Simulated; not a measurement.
Here is the system:

End structure of the (100) surface of fcc Ag in its 1x1 cell:

```
CELL_PARAMETERS angstrom
      2.93338     0.00000     0.00000
      0.00000     2.93338     0.00000
      0.00000     0.00000    25.50000
ATOMIC_POSITIONS crystal
  Ag 0.50000 0.50000 0.37955
  Ag 0.00000 0.00000 0.45922
  Ag 0.50000 0.50000 0.54078
  Ag 0.00000 0.00000 0.62045
```

Model: 4-atom slab, 6.2 Å thick at the start (thin: gaps and levels are the slab's own), 10x10x1 mesh, Fermi-Dirac 0.1 eV, dipole correction, all atoms relaxed; start symmetry kept, larger cells not searched; no spin, no spin-orbit, no U.

Q: Estimate the work function of the top face that PBE run with an electronic-structure code returns for this input.

A: 4.14 eV
